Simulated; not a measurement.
Defect: La-vacancy pair (La on one host Ti site, one Ti site vacant) in rock-salt TiN, neutral cell. The step: La and the vacancy change places (La-vacancy distance between ideal sites 3.00 Å throughout); the atom moves 2.57 Å along (0.00, 0.43, 0.43) of the unit cell; the moving atom starts with neighbours 2 N at 2.24, 2 N at 2.30, 2 N at 2.39 Å and ends with 2 N at 2.24, 2 N at 2.30, 2 N at 2.39 Å. DFT values are from the program (plane-wave PAW, 420 eV unless said) in a cell of 64 host sites, spin-restricted, static, with no finite-size correction. Forms of the defect that were not tried may lie lower. For the PBE band: the saddle point's order was not checked, and it lies on a symmetry element of the cell, where a band can be held.

```tsv
Level	Forward barrier (eV)	Cost of the band or of the saddle's single point
CHGNet universal potential (has no charge state), its own band	1.23	-
PBE, a 2×2×2 k-point mesh shifted by half a step, band relaxed	1.94	around 70 core-minutes (rough)
PBE, a 4×4×4 k-point mesh shifted by half a step, same geometries	2.02	very roughly 20 core-minutes
r2SCAN at 500 eV, a 2×2×2 k-point mesh shifted by half a step, same geometries	___	very roughly 6 core-minutes
```

Some entries are withheld; supply them.


- r2SCAN at 500 eV, a 2×2×2 k-point mesh shifted by half a step, same geometries, Forward barrier (eV): 1.95

The program is an electronic-structure code.
